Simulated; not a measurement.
SiC (Imm2), PBE with spin-orbit coupling, rigid bands: Condition of this run: uniaxial stress along [110] of 5 GPa (compression positive) (the target of the relaxation). band gap 1.25 eV, N_c = 1.01e19 cm⁻³ and N_v = 4.19e19 cm⁻³ at 300 K, conductivity masses along y (a = (-0.01, 2.17, 2.19) Å; b = (2.17, -0.01, 2.19) Å; c = (2.16, 2.16, 0.00) Å) of 0.343 mₑ (electrons) and 0.588 mₑ (holes). Take k_BT = 0.02585 eV.

Task: A film of it is 8 nm thick, with its normal along the direction named. Estimate the confinement energies in an infinite well.

Result: ħ²π²/(2m t²) = 0.376 eV·nm²/(m/mₑ × t²) gives 17.1 meV for electrons and 9.99 meV for holes, so the gap would widen to about 1.28 eV. Finite barriers and nonparabolic bands lower this, and with several valleys or bands the heaviest mass along the normal sets the lowest level, not this average.

Task: What thermal injection velocity √(2k_BT/πm) limits a ballistic channel along the direction named?

Result: 9.19e6 cm/s for electrons and 7.02e6 cm/s for holes, a ratio of √(m_h/m_e) = 1.31, for dilute carriers.

Task: Find the intrinsic carrier density and the intrinsic Fermi level.

Result: n_i = √(N_c N_v) exp(−E_g/2k_BT) = 2.06e19 × exp(−24.18) = 6.5e8 cm⁻³. The level lies (k_BT/2) ln(N_v/N_c) = 18 meV from mid-gap (positive towards the conduction band). Each 0.1 eV added to the gap lowers n_i by a factor of 6.9.

Rigid, parabolic bands with the computed gap; masses take one relaxation time for all states. Geometry: cell and atoms relaxed with PBEsol.
